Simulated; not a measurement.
The parent structure is KBr in the rock salt structure (space group Fm-3m, No. 225).

```
CELL_PARAMETERS angstrom
      0.00000     3.35273     3.35273
      3.35273     0.00000     3.35273
      3.35273     3.35273     0.00000
ATOMIC_POSITIONS crystal
  K  0.00000 0.00000 0.00000
  Br 0.50000 0.50000 0.50000
```

Cartesian axes are those of the cell as printed.

The values are results of PBE (PAW; 420 eV plane waves; no spin-orbit coupling), not measurements.

For the base:

| Property | Value |
|---|---|
| Pressure | 0.0 kbar |
| Band gap | 4.31 eV |
| Gap character | direct at Γ |

It is then changed as follows: uniaxial strain ε_zz = +3.00 %, all other strain components held at zero; the atoms relax in the strained cell.

Q: Estimate the effect on the energy relative to the base.

A: The energy rises by 2.8 meV/atom.

Q: What happens to the pressure?

A: The pressure (mean of the normal stresses, compression positive) goes from zero to -3.4 kbar.

Q: What happens to the band gap?

A: The band gap drops by 0.076 eV (4.31 eV → 4.24 eV).

Q: What does the calculation give for the gap character after the change?

A: The gap character stays direct at Γ.

Whether these cells are dynamically stable was not tested. k-point labels follow each cell's own Brillouin zone.
